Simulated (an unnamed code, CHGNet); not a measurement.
**How the lattice parameter c of TaSi2 (P6₄22, No. 181) moves with the method**

No measured value is used here. The PBE, PBEsol and PBE-D4 rows were run on the mirror-image crystal (P6₂22, No. 180), which has the same c by symmetry.

| level (code) | value (Å) |
|---|---|
| CHGNet-r²SCAN (CHGNet) | ___ |
| LDA (unnamed code) | ___ |
| PBE (unnamed code) | ___ |
| PBEsol (unnamed code) | 6.557 |
| PBE-D3(BJ) (unnamed code) | 6.541 |
| PBE-D4 (unnamed code) | 6.558 |
| r²SCAN (unnamed code) | 6.556 |
| r²SCAN-D4 (unnamed code) | 6.544 |
| r²SCAN+rVV10 (unnamed code) | 6.549 |

### Question
Complete the blanks.

### Answer

- CHGNet-r²SCAN (CHGNet), value (Å): 6.580
- LDA (unnamed code), value (Å): 6.517
- PBE (unnamed code), value (Å): 6.598

Density-functional levels without +SOC have no spin–orbit coupling. The unnamed code's density-functional and Hartree–Fock values are scalar-relativistic unless marked +SOC, with PAW data made under PBE.

Machine-learned potentials (CHGNet-r²SCAN) are trained on DFT data, which may include these solids.
